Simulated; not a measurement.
The reference is SnO$_{2}$ in the rutile structure (space group P4_2/mnm, No. 136; a = 4.8276 Å, c = 3.2379 Å). Axes: x, y, z lie along a, b, c of the conventional cell.

Level of theory: PBE, no SOC, earlier PAW set.

Before the change:

| Quantity | Value |
|---|---|
| Electron mass | 0.16 mₑ along c, 0.17 mₑ across (at Γ) |
| Gap character | direct at Γ |

One thing is altered: the symmetric strain tensor [-0.0101 0.0016 0.0156; 0.0016 -0.0028 0.0086; 0.0156 0.0086 -0.0067]; the atoms relax in the strained cell.

Predict the new energy relative to the base, electron mass, largest internal atomic displacement, stress and gap character.

The energy goes up by 7.3 meV/atom; the electron mass becomes 0.17 mₑ along z, 0.19 mₑ across (at Γ) (base: 0.16 mₑ along c, 0.17 mₑ across (at Γ)); the largest internal atomic displacement comes out as 0.024 Å; the stress (xx, yy, zz, yz, xz, xy; compression positive) amounts to (3.64, 3.20, 4.38, -1.52, -2.71, -0.56) GPa; the gap character is still direct at Γ.

Effective masses come from finite differences of ±0.01 Å⁻¹. No phonon test of stability was made. Labels are those of the standard path for the cell's own space group.
